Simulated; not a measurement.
**Carrier properties of diamond-type Si stretched along [110]**

Consider the following.

```yaml
crystal:
  lattice:
    - [0.00936, 2.72487, 2.71017]
    - [2.72487, 0.00936, 2.71017]
    - [2.73423, 2.73423, 0.00000]
  atoms:
    - { symbol: Si, position: [0.24953, 0.24953, 0.25047] }
    - { symbol: Si, position: [0.00047, 0.00047, 0.99953] }
```

The numbers are results of PBEsol with spin-orbit coupling, rigid bands (plane waves, PAW), not measurements. Condition of this run: uniaxial stress along [110] of -1 GPa (compression positive) (the target of the relaxation). Cell: cell and atoms relaxed with PBEsol, then loaded as said.

```yaml
band_gap: 0.40 eV
electron conductivity mass (300 K, dilute): 0.23 (x), 0.23 (y), 0.59 (z) mₑ, and not isotropic in the xy plane (lighter along [110], heavier along [1-10])
hole conductivity mass (300 K, dilute): about 0.35 mₑ along x, y and z, but not isotropic (heavier along [110], lighter along [1-10])
effective density of states N_c (300 K): 1.3e19 cm⁻³
effective density of states N_v (300 K): 1.3e19 cm⁻³
density_of_states_mass_electrons: 0.64 mₑ
density_of_states_mass_holes: 0.64 mₑ
Seebeck coefficient, n-type 1e19 cm⁻³, 300 K: -272 μV/K along x and y
Seebeck coefficient, p-type 1e19 cm⁻³, 300 K: 303 μV/K
best p-type power factor at 300 K for τ = 10 fs (best of x, y and z; densities from 1e16 to 1e21 cm⁻³ tried, whether or not they can be reached): 15.5 μW/(cm·K²) at 1e20 cm⁻³
```

Rigid bands; masses and Seebeck coefficients take one relaxation time τ for all states and one kind of carrier; polarons and phonon drag are left out.
